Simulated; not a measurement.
A 32-atom cell of Al(As,N) started in the zinc blende structure, site fractions As 0.875, N 0.125, short-range order -0.05 among the nearest mixed sites of the first mixed sublattice (0 is random, a negative value favours unlike neighbours), space group Fmm2 at the end, an ordered arrangement that its symmetry holds. The mixed sublattice has 16 sites.

The mixing enthalpy is taken against the end members in the zinc blende type (which need not be the stable form of AlN), relaxed in the same cell and mesh.

Calculation: PBE (plane waves to 420 eV, PAW). Spin–orbit coupling is left out; PBE gaps are too small against experiment. Its k-point mesh 3×3×3, Fermi–Dirac width 0.01 eV.

```tsv
cell	energy at zero smearing (eV)
AlAs	-86313.852
AlN	-14787.376
Al8As7N	-77369.806
```

### Question
Work out the mixing enthalpy per mixed site and the interaction parameter Ω of a regular solution.

### Answer
With x = 2/16 of the second end member, ΔH = [-77369.806 − 14/16 × (-86313.852) − 2/16 × (-14787.376)] / 16 = 202.3 meV against the separate end members. Ω = ΔH / x(1 − x) = 1850 meV.
